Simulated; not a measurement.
Take PtS₂ in the CdI2 type structure (space group P-3m1, No. 164; a = 3.560 Å, c = 4.382 Å; layered; relaxed with 0.1 eV smearing) as the base. Axes: x lies along a and z along c of the hexagonal cell.

Calculations: unnamed code, PBEsol-D3(BJ), PAW, cutoff 420 eV, spin-orbit coupling left out. At this level the layers relax much closer together than in real PtS₂, and the cell is metallic where the real crystal is a semiconductor; the response to strain is that of this collapsed structure.

Before the change:

```
Item       Result
--------  -------
Pressure  0.0 GPa
```

One thing is altered: the cell is stretched by 0.50 % along z with no lateral relaxation, atoms relaxed at fixed cell.

Task: Predict the new pressure and energy relative to the base.

Result: The pressure (mean of the normal stresses, compression positive) goes from zero to -0.3 GPa; the energy hardly moves.

The cells carry an imposed strain or load. No phonon test of stability was made. All final runs are without spin polarisation.
